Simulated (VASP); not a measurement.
## InSb: stress against strain

InSb (zinc blende, F-43m, 33.567 Å³/atom and stress up to 0.07 GPa in the relaxed cell, cube axes along x, y and z) under an equal strain ε along x and y, with z held. LDA in VASP (plane waves, PAW), 480 eV, 8×8×8 Γ-centred mesh, Methfessel-Paxton smearing 0.10 eV; ions are relaxed, or left where forces stay under 0.02 eV/Å, within the symmetry of each cell. Stress is positive for a compressed cell.

Here s stands for strain and y for stress xx.

```csv
strain (%),stress xx (GPa)
-3.00,?
-1.50,1.74
-1.00,1.16
-0.50,0.60
0.00,0.07
0.50,-0.44
1.00,-0.92
1.50,-1.38
```

Question: Fit y against s with a straight line, and predict the withheld value at s = -3.00.

Answer: Means: s 0, y 0.119. About the means, the sum of products is -7.2800 and the sum of squares of s is 7.0000; the slope is their ratio. Least squares gives y = 0.119 - 1.0400·s. Residuals (row less fit): 0.061, 0.001, -0.039, -0.049, -0.039, 0.001, 0.061; standard error 0.051 (degrees of freedom: 5). The slope gives the elastic constants C11 + C12 = 104 ± 2 GPa (± standard error of the fit, which holds the terms cut off). At the withheld row, y = 0.119 - 1.0400 × (-3.0) = 3.239 GPa. The calculation gives 3.65 GPa, 0.411 GPa above the prediction (8.2 % of the range of y in the table). The row lies outside the fitted rows, so this is an extrapolation. From the scatter of the fitted rows alone, a prediction at this place has a standard error of 0.079 GPa, so the miss is 5.2 times that.

A polynomial of degree 2 through the 12 other runs of the series gives 3.64 there, so most of the miss is curvature that the fit leaves out. This level leaves no gap over 0.05 eV at strain -3.00, -1.50, -1.00, -0.50, 0.00, 0.50, 1.00 %. Spin-orbit coupling is left out, which can shift these values for the heavy elements here. Rows are the converged runs of the series near zero and its far end, less any whose ions stayed unrelaxed beside relaxed ones; series whose fitted rows scatter by over a few per cent of the range, as at a crossing or softening among them, aren't shown in this form. Most that stay on the fit to the last digits aren't either.
